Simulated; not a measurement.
Start of a relaxation of GaN/ZnO (001) superlattice on ZnO, mixed-cation interfaces in a 1x2 pattern (GaN and ZnO held in this type, which need not be the stable form):

```xyz
48
Lattice="3.2656 0.0000 0.0000 0.0000 6.5312 0.0000 0.0000 0.0000 27.3019" Properties=species:S:1:pos:R:3 pbc="T T T"
Zn     0.0000     0.0000    27.3019
Ga     0.0000     3.2656     0.0000
N      1.6328     0.0000     1.1206
N      1.6328     3.2656     1.1206
Ga     1.6328     1.6328     2.2412
Ga     1.6328     4.8984     2.2412
N      0.0000     1.6328     3.3619
N      0.0000     4.8984     3.3619
Ga     0.0000     0.0000     4.4825
Ga     0.0000     3.2656     4.4825
N      1.6328     0.0000     5.6031
N      1.6328     3.2656     5.6031
Ga     1.6328     1.6328     6.7237
Ga     1.6328     4.8984     6.7237
N      0.0000     1.6328     7.8444
N      0.0000     4.8984     7.8444
Ga     0.0000     0.0000     8.9650
Ga     0.0000     3.2656     8.9650
N      1.6328     0.0000    10.0856
N      1.6328     3.2656    10.0856
Ga     1.6328     1.6328    11.2062
Ga     1.6328     4.8984    11.2062
N      0.0000     1.6328    12.3269
N      0.0000     4.8984    12.3269
Zn     0.0000     0.0000    13.4475
Ga     0.0000     3.2656    13.4475
O      1.6328     0.0000    14.6020
O      1.6328     3.2656    14.6020
Zn     1.6328     1.6328    15.7566
Zn     1.6328     4.8984    15.7566
O      0.0000     1.6328    16.9111
O      0.0000     4.8984    16.9111
Zn     0.0000     0.0000    18.0656
Zn     0.0000     3.2656    18.0656
O      1.6328     0.0000    19.2202
O      1.6328     3.2656    19.2202
Zn     1.6328     1.6328    20.3747
Zn     1.6328     4.8984    20.3747
O      0.0000     1.6328    21.5293
O      0.0000     4.8984    21.5293
Zn     0.0000     0.0000    22.6838
Zn     0.0000     3.2656    22.6838
O      1.6328     0.0000    23.8383
O      1.6328     3.2656    23.8383
Zn     1.6328     1.6328    24.9929
Zn     1.6328     4.8984    24.9929
O      0.0000     1.6328    26.1474
O      0.0000     4.8984    26.1474
```

Level of theory: PBE (plane waves to 420 eV, PAW). No spin–orbit coupling. Its k-point mesh 7×4×1, Fermi–Dirac width 0.01 eV.

Held fixed: cell quantities a, b, angles; free forces relaxed under 0.025 eV/Å.

Q: What does it relax into, and how much energy is released?

A: The energy falls by 0.411 eV, and the end has space group Pmm2, which the start had and the run cannot lower.

```xyz
48
Lattice="3.2656 0.0000 0.0000 0.0000 6.5312 0.0000 0.0000 0.0000 27.2864" Properties=species:S:1:pos:R:3 pbc="T T T"
Zn     0.0000     0.0000    27.3746
Ga     0.0000     3.2656     0.0304
N      1.6328     0.0000     1.1574
N      1.6328     3.2656     1.0903
Ga     1.6328     1.6051     2.2458
Ga     1.6328     4.9261     2.2458
N      0.0000     1.6470     3.3648
N      0.0000     4.8842     3.3648
Ga     0.0000     0.0000     4.4759
Ga     0.0000     3.2656     4.4931
N      1.6328     0.0000     5.5928
N      1.6328     3.2656     5.6105
Ga     1.6328     1.6288     6.7222
Ga     1.6328     4.9025     6.7222
N      0.0000     1.6261     7.8387
N      0.0000     4.9051     7.8387
Ga     0.0000     0.0000     8.9667
Ga     0.0000     3.2656     8.9525
N      1.6328     0.0000    10.0920
N      1.6328     3.2656    10.0587
Ga     1.6328     1.6399    11.1986
Ga     1.6328     4.8913    11.1986
N      0.0000     1.6674    12.3116
N      0.0000     4.8638    12.3116
Zn     0.0000     0.0000    13.4053
Ga     0.0000     3.2656    13.3448
O      1.6328     0.0000    14.6399
O      1.6328     3.2656    14.5122
Zn     1.6328     1.6074    15.7458
Zn     1.6328     4.9238    15.7458
O      0.0000     1.6577    16.8970
O      0.0000     4.8735    16.8970
Zn     0.0000     0.0000    18.0304
Zn     0.0000     3.2656    18.0762
O      1.6328     0.0000    19.1891
O      1.6328     3.2656    19.2302
Zn     1.6328     1.6200    20.3619
Zn     1.6328     4.9112    20.3619
O      0.0000     1.6167    21.5218
O      0.0000     4.9145    21.5218
Zn     0.0000     0.0000    22.6906
Zn     0.0000     3.2656    22.6499
O      1.6328     0.0000    23.8693
O      1.6328     3.2656    23.8000
Zn     1.6328     1.6538    24.9796
Zn     1.6328     4.8774    24.9796
O      0.0000     1.7274    26.1422
O      0.0000     4.8039    26.1422
```
